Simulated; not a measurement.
Base system: Se (space group P3_121, No. 152; a = 4.0391 Å, c = 5.1204 Å; made of chains).

Method: PBEsol (PAW; 420 eV plane waves; scalar-relativistic without spin-orbit coupling), earlier PAW set.

One change was made to it, and the cell and atoms were then relaxed, free to leave the chain structure. Results:

The shortest interatomic distance increases by 0.303 Å, from 2.437 Å to 2.740 Å; the band gap changes from 0.39 eV to zero; the density grows by 6.706 g/cm³ (5.44 g/cm³ → 12.14 g/cm³).

Which of these changes matches the shifts?
A) Se → Rh
B) Se → Pd
C) Se → W

B, Se → Pd. For comparison, the density in the other runs: Se → Rh gives 10.95 g/cm³; Se → W gives 19.45 g/cm³.

Stability against distortions was not tested. The final runs are not spin-polarised. All three metals left the chain structure on relaxing: Pd became face-centred cubic (Fm-3m), W body-centred cubic (Im-3m) and Rh simple cubic (Pm-3m). The Rh cell is hypothetical, since real rhodium is face-centred cubic, so its density here is not that of the real metal. No dispersion term is included in the PBEsol runs. Rh has a high density of states at the Fermi level and may be magnetic at this level.
